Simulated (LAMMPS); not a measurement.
LAMMPS 22 Jul 2025, classical MD, Tersoff (SiO.tersoff): SiO2, 41472 atoms.

```text
units metal
atom_style atomic
read_data unit.data
replicate 12 12 12
pair_style tersoff
pair_coeff * * SiO.tersoff Si O
velocity all create 3000 4928 dist gaussian loop geom
fix 1 all nve
fix 2 all langevin 1500 1500 0.04 9876 zero yes
timestep 0.001
thermo 100
run 300
reset_timestep 0
write_restart start.rst
```

```text
read_restart start.rst
pair_style tersoff
pair_coeff * * SiO.tersoff Si O
neighbor 3.0 bin
neigh_modify every 1 delay 0 check yes
fix 1 all nve
timestep 0.001
thermo_style custom step temp pe etotal press
thermo_modify format float %.10g
thermo 100
group probe id 1:48
dump probe probe custom 1000000 forces.txt id fx fy fz
dump_modify probe sort id format float %.8g
run 600
```

```bash
# ahead of the timed run: OMP_NUM_THREADS=1 mpirun -np 48 lmp -in in.warm -log none -nocite
OMP_NUM_THREADS=1 mpirun -np 32 lmp -in in.lmp -log log.lammps -nocite
```

Hardware: Arm Neoverse V2, 96 cores on 1 socket, no SMT, 1 L3 cache group.

On 32 ranks this takes 1.1 s. Times are wall-clock medians of two to five runs, from launch to exit, with nothing else on the machine. Unless noted, each process is bound to its own block of adjacent cores. The build: PyPI wheel: MPICH, OPENMP and OPT packages; another build can shift the numbers. Scratch files lie in a memory file system. A preparatory run goes ahead and isn't timed.

**Question.** Make this run faster without changing its result beyond 1.0 meV/atom in energy, 10 meV/Å in forces on 48 atoms, 0.20 meV an atom in drift of the total energy. Keep to 32 cores.

**Answer.** One answer among several that fit: going from skin = 3 Å to skin = 0.5 Å, one of the fastest among the values tried that keep the result.

```diff
-neighbor 3.0 bin
+neighbor 0.5 bin
```

Time: 1.1 s to 0.83 s (1.3× as fast). List entries an atom go from 53 to 8, Neigh from 0.026 to 0.072 s and Pair from 0.84 to 0.56 s. Neighbour list builds go from 11 to 95. These two results differ by: energy equal as printed, forces on 48 atoms equal as printed, drift of the total energy equal as printed. Others tried: skin = 1 Å (0.85 s); skin = 0.2 Å (0.88 s); skin = 1.5 Å (0.91 s); skin = 2 Å (0.94 s); skin = 4 Å (1.2 s).
